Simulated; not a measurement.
Si on the Hf site + O vacancy (Si_Hf+V_O) in monoclinic HfO2

Level of theory: PBE, PAW (plane waves to 420 eV). The supercell holds 96 host sites (2×2×2 repeats of the unit cell), with a 2×2×2 shifted k-point sampling for the final energies. Sites at the start: the Hf site; O(1,3-fold) 2.15 Å away. Finite-size correction: monopole term and site-potential alignment. Dielectric constants: PBE linear response of the host. Host gap at this level: 4.04 eV. A cell of this size leaves errors of a few tenths of an eV. Levels are measured in PBE's own, too narrow, gap. Spin–orbit coupling is left out, which matters for these heavy elements. Each state is the lowest found from its start.

Formation energies E_f are given with the Fermi level at the valence-band maximum. Chemical conditions: Hf-rich (Δμ(Hf) = 0.00 eV, Δμ(O) = -5.19 eV, Δμ(Si) = -2.22 eV, bounded by Hf2Si (I4/mcm); only phases computed here count, gases as isolated molecules at 0 K); O-rich (Δμ(Hf) = -10.38 eV, Δμ(O) = 0.00 eV, Δμ(Si) = -8.45 eV, bounded by HfSiO4 (I4_1/amd); only phases computed here count, gases as isolated molecules at 0 K). Reference phases: Hf: hcp Hf, O: O2 molecule in a box, Si: silicon.

| charge | moment (μB) | point group | largest move off a lattice site (Å) | image correction with alignment (eV) | E_f, Hf-rich (eV) | E_f, O-rich (eV) |
|---|---|---|---|---|---|---|
| +2 | not spin-polarised | C1 | 1.24 | -0.46 | 0.85 | 1.90 |
| +1 | 1.0 | C1 | 0.78 | -0.30 | 4.16 | 5.20 |
| 0 | not spin-polarised | C1 | 0.59 | 0.00 | 7.43 | 8.47 |

Point groups are those of the whole cell at tolerances of 0.03 and 0.1 Å ("near" where only the looser one holds); none is given for unsettled states.

Transition levels above the valence-band maximum: ε(+2/+1) = 3.30 eV; ε(+1/0) = 3.27 eV. On the lower envelope of the bound states, inside the gap: (+2/0) at 3.29 eV. As computed, +1 is never the most stable charge, but ε(+2/+1) and ε(+1/0) lie much closer together than the errors of this cell, so their order isn't settled.

Flagged in the runs: a doubtful potential alignment, a host whose relaxation on this sampling wasn't shown to rest, a strain field that reaches the edge of the cell.

All states together cost about 9 core-hours (a rough figure).
